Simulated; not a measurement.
Worked example: relaxation of cell and atoms of InAs (F-43m, 2 atoms in the cell).

Level of theory: LDA (PW92), default PAW files made with PBE (plane waves).

The change in words: atoms on their sites; basis.ecutwfc: 30.9 Ry → 18.4 Ry; relax: default → cell and atoms. Reference geometry:
```
CELL_PARAMETERS angstrom
      0.00000     3.02091     3.02091
      3.02091     0.00000     3.02091
      3.02091     3.02091     0.00000
ATOMIC_POSITIONS crystal
  In 0.00478 0.00478 0.00478
  As 0.25000 0.25000 0.25000
```

Reference input (self-consistent single point, DFT, LDA (PW92), plane waves, default PAW files made with PBE): basis.ecutwfc = 30.9 Ry; kpoints.mp_grid.grid = 7 7 7; hamiltonian.xc = lda; hamiltonian.pseudopotentials = {kind: paw} (the program's default PAW files); scf.occupations.method = fermi_dirac; scf.occupations.width = 0.0037 Ry. This run's input differs from it in these lines:

Input:
```diff
@@ -7,6 +7,6 @@
   atoms:
-    - { symbol: In, position_ang: [0.028868, 0.028868, 0.028868] }
+    - { symbol: In, position_ang: [0.000000, 0.000000, 0.000000] }
     - { symbol: As, position_ang: [1.510455, 1.510455, 1.510455] }
 basis:
-  ecutwfc: 30.9 Ry
+  ecutwfc: 18.4 Ry
 kpoints:
@@ -22,2 +22,4 @@
     width: 0.0037 Ry
+relax:
+  cell: {}
 output:
```

Output, abridged:

```
   [... SCF lines of the steps left out ...]
relax step   1: F+E_penalty+E_count = -10229.63137528 eV  Δ(F+E_penalty+E_count) = +0.000e0 eV  max|allowed force component| = 1.214e-16 eV/Å  Δτ_max = 0.0000 Å  P = -1.038 GPa  Ω = 55.137 Å³  (7 SCF iters, dr2 threshold 1.00e-7 eV, accepted)
relax step   2: F+E_penalty+E_count = -10229.89518667 eV  Δ(F+E_penalty+E_count) = -2.638e-1 eV  max|allowed force component| = 2.067e-17 eV/Å  Δτ_max = 0.0000 Å  P = +5.423 GPa  Ω = 53.843 Å³  energy of the carried Pulay correction = +2.815e-1 eV  [...]
   [... lines left out ...]
relax step  20: F+E_penalty+E_count = -10229.64775520 eV  Δ(F+E_penalty+E_count) = -4.622e-3 eV  max|allowed force component| = 2.718e-17 eV/Å  Δτ_max = 0.0000 Å  P = -0.000 GPa  Ω = 53.851 Å³  energy of the carried Pulay correction = +4.618e-3 eV  [...]
relax step  21: F+E_penalty+E_count = -10229.62476389 eV  Δ(F+E_penalty+E_count) = +2.299e-2 eV  max|allowed force component| = 3.180e-17 eV/Å  Δτ_max = 0.0000 Å  P = -0.022 GPa  Ω = 53.851 Å³  stress off target by 2.15e-2 GPa  SCF on the basis [...]
basis re-selected at this cell: Δ(F+E_penalty+E_count) = +2.299e-2 eV, ΔP = -0.021 GPa vs the last step
the relaxation is at rest under the 24 symmetry operations that the run kept from its start: a minimum is not shown …
Free energy (F): -10229.624764 eV
Internal energy: -10229.624085 eV  (E = F + TS)
E sigma→0 (E₀):  -10229.624424 eV
Entropy (-TS):   -0.000679 eV (-0.340 meV/atom)
Fermi energy:    7.902244 eV
--- Forces (eV/Å), atoms counted from 1 ---
  atom   1  In     0.00000000    -0.00000000    -0.00000000
   [... lines left out ...]
  cell:  # Å, volume = 53.8509 Å³
   [... lines left out ...]
    - [1.7209619041104854e-32, 2.9972355339322547, 2.9972355339322547]
    - [2.9972355339322547, 1.1018742021136714e-32, 2.9972355339322547]
    - [2.9972355339322547, 2.9972355339322547, 2.1375085677997e-32]
  atoms:
    - { symbol: In, position: [-3.187665214103092e-34, -8.819207092351896e-34, 1.3919471434916844e-33] }
    - { symbol: As, position: [0.24999999999999994, 0.24999999999999994, 0.24999999999999994] }
```

The run converged. 

Summary of the result:
- Free energy E − TS (on the zero of these files): -10229.6248 eV
- Fermi level (on the code's own zero): 7.90 eV
- Pressure: -0.02 GPa
- Final cell: a = 4.239 Å, b = 4.239 Å, c = 4.239 Å, α = 60.00°, β = 60.00°, γ = 60.00°
- Final volume per atom: 26.93 Å³
- Relaxation steps: 21

The starting cell has typed, rounded lattice constants, without a prior relaxation at this level. Its lattice was rescaled by up to half a per cent. The relaxation keeps the symmetry of its start, so its end need not be a minimum. The program's pressure includes its estimate of the finite-basis (Pulay) stress. Without the estimate this run gives -34.98 GPa. The cutoff lies far below that of the reference input (18.4 Ry against 30.9 Ry) and is too low for this compound, so the final cell, energy and levels are not converged with the basis, and the shrinkage of the cell is not to be read as LDA's own result. The run gives no clean gap (levels at the Fermi energy touch, overlap or are partly filled at this smearing), which alone does not show that the compound is a metal.
